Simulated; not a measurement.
InSb: energy against volume

InSb (zinc blende, F-43m, 35.225 Å³/atom at rest, cube axes along x, y and z) under an equal strain ε along all three axes. r2SCAN in a plane-wave DFT program (PAW, default set), 500 eV, 12×12×12 Γ-centred mesh, Fermi-Dirac smearing 0.05 eV; ions are relaxed within the symmetry of each cell.

Here V stands for volume and E for E less E0.

```
volume (Å³/atom)  E less E0 (meV/atom)  pressure (GPa)
----------------  --------------------  --------------
33.154                           18.53            3.05
33.664                           10.21            2.20
34.179                            4.44            1.41
34.700                            1.09            0.68
35.225                            0.00            0.00
35.756                            1.05           -0.63
36.293                            4.13           -1.21
36.834                            9.14           -1.75
37.382                           15.97           -2.24
38.492                               ?               ?
```

Using the third-order Birch-Murnaghan form, a cubic in V^(-2/3), estimate the missing E at V = 38.492 from the other rows, showing the fit.

With u = V^(-2/3) - 0.0931, the rows have u = 0.0037968, 0.0028157, 0.0018497, 0.0008969, -0.0000394, -0.0009630, -0.0018741, -0.0027696, -0.0036545. Least squares gives E = -0.006 + 95.3·u + 1240870·u² + 5145506·u³. Residuals (row less fit): 0.005, -0.005, -0.008, 0.009, 0.008, 0.002, -0.010, 0.001, 0.003; standard error 0.008 (degrees of freedom: 5). Its minimum lies at u = -0.0000384, so V0 = (0.0930616)^(-3/2) = 35.22. There d²E/du² = 2481000 and d³E/du³ = 3.087e7, so B0 = (4/9) × 35.22^(-7/3) × 2481000 × 0.160218 = 43.4 GPa (the last factor turns the table's units into GPa). At the withheld row, u = -0.0053825, so E = -0.006 + 95.3 × (-0.0053825) + 1240870 × (-0.0053825)² + 5145506 × (-0.0053825)³ = 34.628 meV/atom. The calculation gives 34.64 meV/atom, 0.012 meV/atom above the prediction. The row lies outside the fitted rows, so this is an extrapolation. From the scatter of the fitted rows alone, a prediction at this place has a standard error of 0.034 meV/atom, so the miss is 0.4 times that.

This level leaves no gap over 0.05 eV at linear strains ε of 0.00, 0.50, 1.00, 1.50, 2.00 and 3.00 %, where the mesh may be coarse. Other structures, which can take over under pressure, weren't tried. Rows are the converged runs of the series near zero and its far end; series whose fitted rows scatter by over a few per cent of the range, as at a crossing or softening among them, aren't shown in this form.
